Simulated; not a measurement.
## Response to strain in TiAl

The reference is TiAl (space group P4/mmm, No. 123; a = 2.8241 Å, c = 4.0748 Å; relaxed with 0.1 eV smearing). Axes: x, y, z lie along a, b, c of the conventional cell.

Strains are applied to the cell and any free atomic positions relax.

Level of theory: plane-wave PAW DFT at the PBE level (unnamed code 420 eV), spin-orbit coupling left out.

Notes on the quantities. energy relative to the base: free energy F; pressure: mean of the normal stresses, compression positive.

```tsv
change	energy relative to the base	volume per atom	pressure
base	0 meV/atom	16.25 Å³	0.0 GPa
tensor shear ε_xz = +1.14 %	+2.9 meV/atom	16.25 Å³	0.1 GPa
tensor shear ε_xz = +1.43 %	+4.6 meV/atom	16.25 Å³	0.1 GPa
tensor shear ε_xz = +2.00 %	+9.0 meV/atom	16.24 Å³	0.2 GPa
tensor shear ε_xz = +0.29 %	+0.2 meV/atom	16.25 Å³	0.0 GPa
tensor shear ε_xz = +0.57 %	+0.7 meV/atom	16.25 Å³	0.0 GPa
tensor shear ε_xz = +0.86 %	+1.7 meV/atom	16.25 Å³	0.0 GPa
tensor shear ε_xz = +1.71 %	+6.6 meV/atom	16.24 Å³	0.2 GPa
```

Stability against distortions was not tested. All final runs are without spin polarisation.
